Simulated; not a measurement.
The (210) surface of bcc Mo in its 1x1 cell, outermost plane spacing 0.71 Å in the ideal cut

All values below come from PBE (plane waves to 420 eV, PAW).

Model: 15-atom slab, 9.9 Å thick at the start (thin: gaps and levels are the slab's own), 12x6x1 mesh, Fermi-Dirac 0.1 eV, dipole correction, all atoms relaxed; symmetry of the start imposed; no spin, no spin-orbit, no U.

The surface energy (mean of both faces) is 3.15 J/m^2. The surface energy before relaxation is 3.38 J/m², the work function of the top face comes out as 4.10 eV and the energy released by relaxation is 0.63 eV. The cost comes out as about 17 core-minutes (a rough figure).
